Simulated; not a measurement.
Here is the system:

```
CELL_PARAMETERS angstrom
      0.00000     3.17309     3.10591
      3.17309     0.00000     3.10591
      3.17309     3.17309     0.00000
ATOMIC_POSITIONS crystal
  Mg 0.25000 0.25000 0.25000
  Mg 0.75000 0.75000 0.75000
  Si 0.00000 0.00000 0.00000
```

All values below come from PBEsol with spin-orbit coupling, rigid bands (plane waves, PAW). Condition of this run: uniaxial stress zz = 2 GPa (compression positive) (the target of the relaxation). How the cell was made: cell and atoms relaxed with PBEsol, then loaded as said.

**Question.** Is this a good metal at this level?

**Answer.** No. No gap shows, but r2SCAN opens one on the same cell, so the missing gap may be the functional's error (that test had no spin-orbit coupling). N(E_F) = 0.032 states/eV a cell at 300 K and the Drude plasma energy along the best axis is 0.27 eV, several times under that of a simple or noble metal.
